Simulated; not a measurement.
Base system: ZrSe$_{2}$ in the fluorite structure (space group Fm-3m, No. 225; a = 6.5068 Å; a hypothetical phase, not in the database extracts checked; relaxed with 0.1 eV smearing). Axes: x, y, z lie along the cube axes.

Level of theory: DFT with PBEsol, PAW potentials and a 420 eV plane-wave cutoff, without spin-orbit coupling.

Strains are applied to the cell and any free atomic positions relax; under biaxial strain the out-of-plane vector relaxes too.

One change was made to it. Results:

```tsv
quantity	base	after
energy relative to the base (free energy F)	0 meV/atom	+0.4 meV/atom
volume per atom	22.96 Å³	22.60 Å³
band gap	zero	zero
```

### Question
Which of these changes matches the shifts?
A. uniaxial strain ε_yy = +1.51 %
B. biaxial strain +4.70 %, plane normal [110], relaxed out of plane
C. isotropic strain −1.75 %
D. biaxial strain −0.55 %, plane normal [110], relaxed out of plane

### Answer
B, biaxial strain +4.70 %, plane normal [110], relaxed out of plane. This is no small elastic response: the crystal relaxes into a strongly distorted structure (space group Immm), with its repeat length along [110] down from 4.60 to 4.13 Å and the Se atoms shifted. That shrinkage outweighs the in-plane stretch, so the volume falls, and the energy ends close to that of the base. For comparison, the volume per atom in the other runs: uniaxial strain ε_yy = +1.51 % gives 23.30 Å³; isotropic strain −1.75 % gives 21.77 Å³; biaxial strain −0.55 %, plane normal [110], relaxed out of plane gives 22.91 Å³.

A biaxial case was relaxed in a doubled cell and then solved in the primitive one. No phonon test of stability was made. The final runs are not spin-polarised.
